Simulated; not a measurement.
System: NiPt (P4/mmm, No. 123; structure not from a measured cell). Method: PBEsol (PAW).

Settings: plane-wave cutoff 500 eV, 20×20×16 k mesh (along the axes of the cell as run), Fermi–Dirac smearing 0.1 eV, spin-polarised start, scalar-relativistic PAW data made under PBE.

Cell (relaxed at this level):

```
CELL_PARAMETERS angstrom
      2.68185     0.00000     0.00000
      0.00000     2.68185     0.00000
      0.00000     0.00000     3.56952
ATOMIC_POSITIONS crystal
  Ni 0.50000 0.50000 0.50000
  Pt 0.00000 0.00000 0.00000
```

Question: Give the computed magnetic moment (largest site, within a sphere).

Answer: 
magnetic moment (largest site, within a sphere): 0.60 μB

The run finds no gap.

Note: the magnetic order was assumed, not searched for or taken from measurement; the relaxation could not lower the start's symmetry, so the cell can be a saddle point above a distorted one.

Moments are spin moments.

Spin–orbit coupling is not included.

The program is a quantum-chemistry and plane-wave code.
